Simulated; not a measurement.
Unnamed-code run on simple cubic atomic hydrogen (no H2 molecules; Pm-3m, 1 atom in the cell): self-consistent single point.

Method of the run: revPBE, default PAW files made with PBE (plane waves; the unnamed code).

```
H
1.0
    1.49777     0.00000     0.00000
    0.00000     1.49777     0.00000
    0.00000     0.00000     1.49777
H
1
Direct
  0.00000   0.00000   0.00000
```

Reference input (self-consistent single point, DFT, LDA (PW92), plane waves, default PAW files made with PBE): kpoints.mp_grid.grid = 17 17 17; kpoints.mp_grid.shift = 0.5 0.5 0.5; hamiltonian.xc = lda; hamiltonian.pseudopotentials = {kind: paw} (the program's default PAW files); scf.occupations.method = fermi_dirac; scf.occupations.width = 0.0073 Ry. This run's input differs from it in these lines:

Unnamed-code input:
```diff
@@ -10,3 +10,3 @@
 hamiltonian:
-  xc: lda
+  xc: revpbe
   pseudopotentials: { kind: paw }
```

Log, with long lists cut:

```
SCF iter   1: F=—  HF=-14.784922 eV  |F-HF|=—  |Δ(HF+E_count)|=         —  Δρ=5.68e-3  dr2=4.45e-4  ethr=1.77e-3  ⟨swp⟩=4.0  Hψ=6669  notcnv=0
all-band conjugate gradients solve this SCF's bands
preconditioner: auto → none
SCF iter   2: F=—  HF=-14.785501 eV  |F-HF|=—  |Δ(HF+E_count)|=   5.79e-4  Δρ=2.82e-3  dr2=1.09e-4  ethr=4.45e-5  ⟨swp⟩=1.0  Hψ=2145  notcnv=0
SCF iter   3: F=—  HF=-14.785698 eV  |F-HF|=—  |Δ(HF+E_count)|=   1.96e-4  Δρ=1.90e-4  dr2=4.73e-7  ethr=1.09e-5  ⟨swp⟩=1.0  Hψ=1553  notcnv=0
SCF iter   4: F=—  HF=-14.785698 eV  |F-HF|=—  |Δ(HF+E_count)|=   3.90e-8  Δρ=1.49e-5  dr2=1.12e-9  ethr=4.73e-8  ⟨swp⟩=1.0  Hψ=1553  notcnv=0
iter 5 did not close the SCF: its close was put off for the readings that it lacked (scf_convergence_deferred on its scf_iter line)
SCF iter   5: F=-14.785698 eV  HF=-14.785698 eV  |F-HF|=8.04e-12  |Δ(HF+E_count)|=   4.75e-8  Δρ=1.31e-6  dr2=2.17e-11  ethr=1.12e-10  ⟨swp⟩=1.5  Hψ=1630  notcnv=0
SCF iter   6: F=-14.785698 eV  HF=-14.785698 eV  |F-HF|=5.15e-14  |Δ(HF+E_count)|=  8.32e-12  Δρ=5.27e-8  dr2=1.97e-14  ethr=2.17e-12  ⟨swp⟩=1.0  Hψ=2708  notcnv=0
SCF 1 converged in 6 iterations: F = -14.785698 eV  dr2 = 1.97e-14
Free energy (F): -14.785698 eV
Internal energy: -14.781768 eV  (E = F + TS)
E sigma→0 (E₀):  -14.783733 eV
Entropy (-TS):   -0.003930 eV (-3.930 meV/atom)
Fermi energy:    1.996731 eV
--- Forces (eV/Å), atoms counted from 1 ---
  atom   1  H     -0.00000000     0.00000000     0.00000000
--- Stress (GPa, compression-positive) ---
       -6.842881      -0.000000      -0.000000
       -0.000000      -6.842881       0.000000
       -0.000000       0.000000      -6.842881
  P = ⅓ Tr σ = -6.8429 GPa (-68.429 kbar)
  The stress holds the Pulay correction. Without it, at fixed plane waves, as pw.x and ABINIT print it: P = -7.4978 GPa
```

The run converged in 6 iterations. Against the reference run the pressure goes from -9.60 to -6.84 GPa.

The starting cell was generated: these elements placed on a structure prototype, without a prior relaxation; it need not be a known phase or ordering of this composition. With a pressure of about -7 GPa the cell is away from its equilibrium volume at this level. The unnamed code's pressure includes its estimate of the finite-basis (Pulay) stress. Without the estimate this run gives -7.50 GPa.
